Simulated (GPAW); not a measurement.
Input and output of a self-consistent single point for Mg3Sb2 (P-3m1, 5 atoms in the cell) (GPAW).

Method: PBE, GPAW PAW datasets PBE (gpaw-data 1.0.1) (plane waves; GPAW 25.7.0).

The change in words: lattice scaled by 0.98. Reference geometry:
```
Mg3Sb2
1.0
    4.50256     0.00000     0.00000
   -2.25128     3.89933     0.00000
    0.00000     0.00000     7.13391
Mg Sb
3 2
Direct
  0.00000   0.00000   0.00000
  0.33333   0.66667   0.36662
  0.66667   0.33333   0.63338
  0.33333   0.66667   0.77187
  0.66667   0.33333   0.22813
```

Reference input (self-consistent single point, DFT PBE, plane waves, GPAW PAW datasets PBE (gpaw-data 1.0.1)): mode = pw; ecut = 800 eV; xc = PBE; kpts = 7 7 4; mesh shift (steps) = 0 0 0; occupations.name = fermi-dirac; occupations.width = 0.05 eV; nbands = -8; convergence.density = 1e-05 e/electron; convergence.energy = 1e-05 eV/electron; convergence.bands = -6; symmetry.symmorphic = false. This run's input differs from it in these lines:

```diff
@@ -5,10 +5,10 @@
 atoms = Atoms(['Mg', 'Mg', 'Mg', 'Sb', 'Sb'],
-              cell=[[4.502560, 0.000000, 0.000000],
-                    [-2.251280, 3.899331, 0.000000],
-                    [0.000000, 0.000000, 7.133905]],
+              cell=[[4.412509, 0.000000, 0.000000],
+                    [-2.206254, 3.821344, 0.000000],
+                    [0.000000, 0.000000, 6.991227]],
               positions=[[0.000000, 0.000000, 0.000000],
-                         [-0.000002, 2.599555, 2.615432],
-                         [2.251282, 1.299776, 4.518473],
-                         [-0.000002, 2.599555, 5.506447],
-                         [2.251282, 1.299776, 1.627458]],
+                         [-0.000002, 2.547564, 2.563124],
+                         [2.206257, 1.273780, 4.428103],
+                         [-0.000002, 2.547564, 5.396318],
+                         [2.206257, 1.273780, 1.594909]],
               pbc=True)
```

Output, abridged:

```
     iter     time        total  log10-change:
                         energy   eigst   dens
iter:   1 --:--:--   -15.464376   +0.77
iter:   2 --:--:--   -15.547777   +0.07  -1.38
iter:   3 --:--:--   -15.281729   -0.57  -1.40
iter:   4 --:--:--   -15.313568   -1.29  -1.87
iter:   5 --:--:--   -15.540727   -1.72  -1.97
iter:   6 --:--:--   -15.300461   -1.69  -1.71
iter:   7 --:--:--   -15.300408   -2.82  -2.64
iter:   8 --:--:--   -15.300231c  -3.41  -2.77
iter:   9 --:--:--   -15.300826c  -3.96  -3.13
iter:  10 --:--:--   -15.299317   -4.31  -3.20
iter:  11 --:--:--   -15.299325   -5.41  -3.86
iter:  12 --:--:--   -15.299354c  -5.86  -3.91
iter:  13 --:--:--   -15.299323c  -6.09  -3.81
iter:  14 --:--:--   -15.299348c  -6.50  -3.90
iter:  15 --:--:--   -15.299321c  -5.93  -3.90
iter:  16 --:--:--   -15.299343c  -5.96  -3.89
iter:  17 --:--:--   -15.299328c  -5.71  -3.82
iter:  18 --:--:--   -15.299323c  -6.37  -3.89
iter:  19 --:--:--   -15.299325c  -7.06  -4.01
iter:  20 --:--:--   -15.299319c  -6.26  -4.05
iter:  21 --:--:--   -15.299319c  -7.52c -4.85
iter:  22 --:--:--   -15.299319c  -8.52c -4.90
iter:  23 --:--:--   -15.299319c  -8.52c -4.91
iter:  24 --:--:--   -15.299319c  -8.64c -5.07c
Converged after 24 iterations.

Dipole moment: (0.000000, -0.000000, -0.000000) |e|*Ang

Energy contributions relative to reference atoms: (reference = -368912.051162)

Kinetic:        +10.250022
Potential:       -4.321861
External:        +0.000000
XC:             -21.573304
Entropy (-ST):   -0.000492
Local:           +0.346071
SIC:             +0.000000
--------------------------
Free energy:    -15.299565
Extrapolated:   -15.299319

Showing only first 2 kpts
 Kpt  Band  Eigenvalues  Occupancy
  0    28      5.30332    1.99997
  0    29      5.74842    1.81025
  0    30      7.22567    0.00000
  0    31      7.46235    0.00000

  1    28      5.18347    2.00000
  1    29      5.18348    2.00000
  1    30      7.39051    0.00000
  1    31      8.13344    0.00000

Fermi level: 5.86119

Gap: 0.335 eV
Transition (v -> c):
   [... lines left out ...]
Direct gap: 1.464 eV
   [... lines left out ...]
Energy (eV): -15.299319

Forces in eV/Ang:
  0 Mg    0.00000   -0.00000    0.00000
  1 Mg    0.00000   -0.00000    0.04789
  2 Mg   -0.00000    0.00000   -0.04789
  3 Sb    0.00000    0.00000    0.42775
  4 Sb   -0.00000   -0.00000   -0.42775

Stress tensor:
    -0.043953     0.000000     0.000000
     0.000000    -0.043953     0.000000
     0.000000     0.000000    -0.040039
Stress (GPa, Voigt): [-7.0421 -7.0421 -6.4149  0.      0.      0.    ]
```

The run converged in 24 iterations. GPAW prints stress with tension positive. Against the reference run the free energy goes up by 44.4 meV/atom, the pressure goes from 2.99 to 6.83 GPa, the largest force goes from 0.245 to 0.428 eV/Å and the gap on the mesh goes from 0.314 to 0.335 eV. The lowest conduction state lies at a different mesh point in the two runs, so this small change in the gap may partly come from the mesh.

The starting cell comes from a database of computed structures (which also holds hypothetical and non-ambient phases and stackings), without a prior relaxation at this level. Its lattice was rescaled by a random factor within 2.5 % of one. For this run, on top of that: lattice scaled by 0.98. Spin-orbit coupling is off. With a pressure of about 7 GPa the cell is away from its equilibrium volume at this level.

Cost on one core of a shared machine: roughly 2 min.
